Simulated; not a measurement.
L1₂ (Cu3Au-type) Pt3Co

Calculation: r²SCAN+rVV10 (PAW).

Numerical settings: plane-wave cutoff 560 eV, 14×14×14 k mesh, Fermi–Dirac smearing 0.05 eV, spin-polarised with parallel moments, scalar-relativistic PAW data made under PBE.

Cell: relaxed at this level.

```yaml
equilibrium_volume_per_atom: 14.33 Å³/atom
bulk_modulus: 254 GPa
equilibrium_lattice_constant_a: 3.855 Å
band_gap: none
magnetic moment (largest site, within a sphere): 2.27 μB
pressure derivative B′ of the bulk modulus: 5.1
```

Moments are spin moments.

Spin–orbit coupling is not included.

Static lattice: no zero-point or thermal effects.
